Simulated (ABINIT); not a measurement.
# σxx against uniaxial strain in rock-salt PbSe (space group 225): C11 (ABINIT, PBE)

```
PbSe
1.0
    0.00000     3.10675     3.10675
    3.06015     0.00000     3.10675
    3.06015     3.10675     0.00000
Pb Se
1 1
Direct
  0.00000   0.00000   0.00000
  0.50000   0.50000   0.50000
```

Method: PBE, norm-conserving pseudopotentials (PseudoDojo nc-sr-05 PBE standard) (plane waves; ABINIT 10.0.3). Settings: pseudos = [Pb.upf, Se.upf]; ecut = 112 Ry; ixc = 11; occopt = 3; tsmear = 0.00036749 Ha; ngkpt = 10 10 10; nshiftk = 1; shiftk = 0 0 0; potentials = PseudoDojo nc-sr-05 PBE standard; nband = 21; kptopt = 1; nstep = 50; tolvrs = 1e-10. The cell above is the first row's. The rows stretch one cube axis (x) by the strain ε and hold the other two. Stress is positive in tension. In all rows fractional positions and the k mesh are held.

| ε (%) | σxx (GPa) |
|---|---|
| -1.5 | ? |
| -1.0 | -1.25 |
| -0.5 | -0.61 |
| 0.0 | -0.01 |
| 0.5 | 0.55 |
| 1.0 | 1.08 |
| 1.5 | 1.57 |
| 2.0 | 2.03 |

Taking a parabola for σxx over the 7 complete rows: Least squares gives σxx = -0.012 + 1.1640·ε - 0.0719·ε². Residuals (row less fit): -0.002, 0.002, 0.002, -0.002, 0.000, -0.002, 0.002; standard error 0.002 (degrees of freedom: 4). The slope at ε = 0, 1.1640 GPa per cent, gives C11 ≈ 100 × 1.1640 = 116 GPa, for the static lattice.

**Question.** What does the fit predict for σxx at ε = -1.5, and how far is the calculated value from it?

**Answer.** σxx = -0.012 + 1.1640 × (-1.5) - 0.0719 × (-1.5)² = -1.920 GPa. The calculation gives -1.93 GPa, 0.010 GPa below the prediction (0.3 % of the range of σxx in the table). The row lies outside the fitted rows, so this is an extrapolation.

Carrying the step between the two nearest rows on in a straight line would have given -1.89, off by 0.04; series whose last step already gives the withheld value aren't shown. The reference cell has the volume at which an earlier scan in this program and functional put its minimum by a fit. The runs keep the symmetry of the cell, so they don't test it for distortions. The unstrained cell stands at a pressure of 0.01 GPa, and the constants belong to that pressure. By symmetry this strain leaves no force on the atoms; the largest in the rows is 0.000 eV/Å. The PBE file for Pb was generated anew from PseudoDojo's inputs, some of which were changed. Spin-orbit coupling is off. Cutoffs and mesh are single choices, not tested for convergence of this quantity. Series with a scatter that would blur these digits, or in which a gap closes, are not shown. Strain series were run only where this level's volume lies within 10 % of a first guess from the measured size.
